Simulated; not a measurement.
A self-consistent single point of GaSe (P6_3/mmc, 8 atoms in the cell) with the unnamed code

Method: PBE, PAW files (plane waves; the unnamed code).

Input:

Unnamed-code input:
```yaml
crystal:
  lattice:
    - [3.81029600, 0.00000000, 0.00000000]
    - [-1.90514800, 3.29981200, 0.00000000]
    - [0.00000000, 0.00000000, 16.69086600]
  atoms:
    - { symbol: Ga, position: [0.33333300, 0.66666700, 0.17614000] }
    - { symbol: Ga, position: [0.66666700, 0.33333300, 0.82386000] }
    - { symbol: Ga, position: [0.66666700, 0.33333300, 0.67614000] }
    - { symbol: Ga, position: [0.33333300, 0.66666700, 0.32386000] }
    - { symbol: Se, position: [0.33333300, 0.66666700, 0.60613000] }
    - { symbol: Se, position: [0.66666700, 0.33333300, 0.39387000] }
    - { symbol: Se, position: [0.66666700, 0.33333300, 0.10613000] }
    - { symbol: Se, position: [0.33333300, 0.66666700, 0.89387000] }
basis:
  ecutwfc: 30.9 Ry
kpoints:
  mp_grid: { grid: [5, 5, 1] }
hamiltonian:
  xc: pbe
  pseudopotentials: { paw: { folder: ./paw }, kind: paw }
scf:
  occupations: { method: fixed }
output:
  forces: true
  eigenvalues: true
  stress: true
```

Output, abridged:

```
WARN the atoms were moved onto the symmetric positions of the space group found under crystal.symmetry.tolerance 1.0e-5 (fractional …
WARN dft: RAYON_NUM_THREADS=1 ignored (pool sized by the plan → 1); use --threads N
Pseudopotentials: kind: paw
Pseudopotential: Ga, paw, valence charge 13
Pseudopotential: Se, paw, valence charge 16
Crystal: 8 atoms, lattice volume = 209.859 Å³
Basis set: ecut = 420.4159175005146 eV, 4123 PW (Γ), exchange–correlation on 54×54×240 points (8 copies of the dense FFT grid, shifted against one another)
Bands: 70, of which v1, the nominal top of the filled ones, is band 58 counted from 1 (57 counted from 0)
Symmetry: 24 space group operations
Space group: P63/mmc (ITA 194), of the structure as read, at distance tolerance 5.9e-5 Å
k-points: 5 of 25
Initial density: superposition of atomic densities (chi_scale 0.1, normalization cell, long waves kept (reshape's long-wave potential 0.74 eV rms))
Initial wavefunctions: pseudopotential atomic-orbital guess
Eigensolver: davidson
Functional: x = pbe(κ = 0.804, μ = 0.2195149727645171), c = pbe(β = 0.06672455060314922)
SCF iter   1: F=—  HF=-37018.818250 eV  |F-HF|=—  |Δ(HF+E_count)|=         —  Δρ=6.37e-2  dr2=2.94e1  ethr=3.10e-3  ⟨swp⟩=4.8  Hψ=1079  notcnv=0  defer=45
all-band conjugate gradients solve this SCF's bands
preconditioner: auto → Resta (q_TF=auto, 2.472 Å⁻¹)
SCF iter   2: F=—  HF=-37013.593450 eV  |F-HF|=—  |Δ(HF+E_count)|=    5.22e0  Δρ=2.43e-2  dr2=9.58e-1  ethr=3.10e-3  ⟨swp⟩=3.6  Hψ=648  notcnv=0  defer=47
SCF iter   3: F=—  HF=-37013.196949 eV  |F-HF|=—  |Δ(HF+E_count)|=   3.97e-1  Δρ=1.53e-2  dr2=3.26e-1  ethr=8.26e-4  ⟨swp⟩=2.0  Hψ=607  notcnv=0  defer=48
SCF iter   4: F=—  HF=-37013.122767 eV  |F-HF|=—  |Δ(HF+E_count)|=   7.42e-2  Δρ=3.81e-3  dr2=3.67e-2  ethr=2.81e-4  ⟨swp⟩=2.0  Hψ=513  notcnv=0  defer=48
SCF iter   5: F=—  HF=-37013.105158 eV  |F-HF|=—  |Δ(HF+E_count)|=   1.76e-2  Δρ=1.31e-3  dr2=5.40e-3  ethr=3.17e-5  ⟨swp⟩=2.0  Hψ=511  notcnv=0  defer=50
SCF iter   6: F=—  HF=-37013.108874 eV  |F-HF|=—  |Δ(HF+E_count)|=   3.72e-3  Δρ=6.42e-4  dr2=7.16e-4  ethr=4.65e-6  ⟨swp⟩=2.0  Hψ=611  notcnv=0  defer=50
SCF iter   7: F=—  HF=-37013.109076 eV  |F-HF|=—  |Δ(HF+E_count)|=   2.02e-4  Δρ=1.56e-4  dr2=1.08e-4  ethr=6.17e-7  ⟨swp⟩=2.0  Hψ=611  notcnv=0  defer=50
SCF iter   8: F=—  HF=-37013.109245 eV  |F-HF|=—  |Δ(HF+E_count)|=   1.69e-4  Δρ=5.38e-5  dr2=1.25e-5  ethr=9.33e-8  ⟨swp⟩=3.0  Hψ=569  notcnv=0  defer=43
SCF iter   9: F=—  HF=-37013.109239 eV  |F-HF|=—  |Δ(HF+E_count)|=   5.91e-6  Δρ=1.41e-5  dr2=9.05e-7  ethr=1.07e-8  ⟨swp⟩=2.0  Hψ=428  notcnv=0  defer=39
SCF iter  10: F=-37013.109240 eV  HF=-37013.109240 eV  |F-HF|=6.64e-8  |Δ(HF+E_count)|=   7.31e-7  Δρ=2.83e-6  dr2=1.76e-8  ethr=8.62e-11  ⟨swp⟩=10.2  Hψ=1945  notcnv=0
SCF 1 converged in 10 iterations: F = -37013.109240 eV  dr2 = 1.76e-8
SCF converged after 10 iterations
Free energy (F): -37013.109240 eV
Harris-Foulkes:  -37013.109240 eV  (|F-HF|=6.64e-8)
Internal energy: -37013.109240 eV  (E = F + TS)
E sigma→0 (E₀):  -37013.109240 eV
Fermi energy:    6.180984 eV
--- Per-component energies (eV) ---
  E_band       = -1973.841497
  E_kinetic    = 886.674827
  E_local      = -18561.294775  (includes V_loc(G=0)·N_el)
  E_nonlocal   = -1791.713826
  E_hartree    = 10225.256631
  E_xc         = -592.324592
  E_vxc        = -583.250999  (∫ρ·V_xc dr)
  E_paw        = -16483.032644  (= ΣΔE_a)
  E_vpaw       = -2374.773362  (= ΣTr[D̂ρ^β])
  E_aug_tail   = -0.002294  (compensation charges beyond the density's cutoff)
  E_ewald      = -10696.672565
  E_smearing   = -0.000000  (= −TS)
  E_closure    = -0.000000  (closes the sum)
  Σ components = -37013.109240   (vs F -37013.109240, Δ=0.00e0)
--- Forces (eV/Å), atoms counted from 1 ---
  atom   1  Ga    -0.00000000     0.00000000     0.02888097
  atom   2  Ga     0.00000000    -0.00000000    -0.02888097
  atom   3  Ga    -0.00000000    -0.00000000     0.02888097
  atom   4  Ga    -0.00000000     0.00000000    -0.02888097
  atom   5  Se     0.00000000    -0.00000000     0.01271342
  atom   6  Se     0.00000000     0.00000000    -0.01271342
  atom   7  Se     0.00000000     0.00000000     0.01271342
  atom   8  Se     0.00000000    -0.00000000    -0.01271342
  max |Σ_I F_I| component: 3.47e-18 eV/Å
--- Stress (GPa, compression-positive) ---
        0.526456       0.000000       0.000000
        0.000000       0.526456      -0.000000
        0.000000      -0.000000       0.589546
  P = ⅓ Tr σ = 0.5475 GPa (5.475 kbar)
  The stress holds the Pulay correction. Without it, at fixed plane waves, as pw.x and ABINIT print it: P = 0.5227 GPa
--- Band table (eV; the first three rows and the last of 5) ---
  k-point 0: bands = ["-41.3373", "-41.3373", "-41.3373", "-41.3373", "-41.3373", "-41.3373", "-41.3373", "-41.3373", "-41.2960", "-41.2960", "-41.2960", "-41.2960", "-41.2959", "-41.2959", "-41.2959", "-41.2959", "-41.2815", "-41.2815", "-41.2814", [...]
  k-point 1: bands = ["-41.3373", "-41.3373", "-41.3373", "-41.3373", "-41.3371", "-41.3371", "-41.3371", "-41.3371", "-41.2960", "-41.2960", "-41.2960", "-41.2960", "-41.2960", "-41.2960", "-41.2959", "-41.2959", "-41.2814", "-41.2814", "-41.2813", [...]
  k-point 2: bands = ["-41.3373", "-41.3373", "-41.3373", "-41.3373", "-41.3368", "-41.3368", "-41.3367", "-41.3367", "-41.2961", "-41.2961", "-41.2961", "-41.2961", "-41.2960", "-41.2960", "-41.2959", "-41.2959", "-41.2812", "-41.2812", "-41.2812", [...]
  k-point 4: bands = ["-41.3371", "-41.3371", "-41.3371", "-41.3371", "-41.3368", "-41.3368", "-41.3368", "-41.3368", "-41.2961", "-41.2961", "-41.2961", "-41.2961", "-41.2960", "-41.2960", "-41.2960", "-41.2960", "-41.2811", "-41.2811", "-41.2811", [...]
```

The run converged in 10 iterations.

The starting cell comes from a database of computed structures (which also holds hypothetical and non-ambient phases and stackings), without a prior relaxation at this level. Its lattice was rescaled by a random factor within 2.5 % of one. The unnamed code's pressure includes its estimate of the finite-basis (Pulay) stress.
